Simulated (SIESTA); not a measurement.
## Several settings converged on a (001) slab of MgO (cut from a parent of space group no. 225; 8 atoms in the cell)

```xyz
8
Lattice="2.9680 0.0000 0.0000 -2.9680 2.9680 0.0000 0.0000 0.0000 20.2960" Properties=species:S:1:pos:R:3 pbc="T T T"
Mg     0.0000     0.0000     9.0987
Mg    -1.4840     1.4840     7.0000
Mg     0.0000     0.0000    13.2960
Mg    -1.4840     1.4840    11.1974
O     -1.4840     1.4840     9.0987
O      0.0000     0.0000     7.0000
O     -1.4840     1.4840    13.2960
O      0.0000     0.0000    11.1974
```

Base method: GGA PBE, numerical atomic orbitals DZP, PseudoDojo PBE standard norm-conserving potentials (rewritten from UPF to PSML) run with SIESTA.

Base settings: XC.functional = GGA; XC.authors = PBE; potentials = PseudoDojo PBE standard; PAO.BasisSize = DZP; PAO.EnergyShift = 0.01 Ry; MeshCutoff = 350 Ry; kgrid.MonkhorstPack = 5 5 1; OccupationFunction = FD; ElectronicTemperature = 0.02 eV; MaxSCFIterations = 150.

**The k-point mesh**

Only quantities that move along the ladder and can be compared are tabulated.

```csv
kgrid.MonkhorstPack,free energy less the last step's (meV/atom),largest difference of a force vector from the last step's (eV/Å),gap on the mesh (eV)
3 3 1,15.30,0.028,3.835
5 5 1,0.40,0.002,3.854
6 6 1,0.16,0.001,3.855
8 8 1,0.01,0.000,3.855
29 29 1,0.00,0.000,3.855
```

Coarsest kgrid.MonkhorstPack that holds the free energy within 1 meV/atom of the last step, with all finer ones: 5 5 1; the step before is off by 15 meV/atom.

Coarsest kgrid.MonkhorstPack that holds the forces within 0.005 eV/Å of the last step, with all finer ones: 5 5 1; the step before is off by 0.028 eV/Å.

**The depth of the slab**

On a (001) slab of MgO (cut from a parent of space group no. 225; 4 atoms in the cell), and deeper slabs.

Surface energy = (E_slab − N e_bulk)/2A, with e_bulk from the bulk crystal on its finest mesh (9152 k-points); errors per atom of slab and bulk, whose meshes differ, grow with N. The bulk cell stands at 6.5 GPa at this level, so the slab is strained in the plane.

The mesh stays at the base's, so the ladder's end is converged at best in this setting alone.

Only quantities that move along the ladder and can be compared are tabulated; forces are left out, as grid noise moves with the cell.

```csv
atoms,unrelaxed surface energy (J/m²),gap on the mesh (eV)
4,1.228,3.615
8,1.210,3.854
16,1.230,3.968
24,1.253,3.977
28,1.261,3.976
```

The unrelaxed surface energy does not settle: from 8 atoms on it rises almost in step with the number of atoms, as a mismatch per atom between slab and bulk energies would make it. No depth here counts as converged for it.

Smallest size that holds the gap on the mesh within 0.02 eV of the last step, with all finer ones: 16; the step before is off by 0.12 eV.

On the base run: the starting cell has typed, rounded lattice constants, without a prior relaxation at this level. The slab is cut from that crystal, and its faces are unrelaxed. Its lattice was rescaled by up to half a per cent. Spin polarisation is off, though cut faces can carry moments; a gap of a slab can lie between surface states. Values carry the incompleteness of an atom-centred basis.
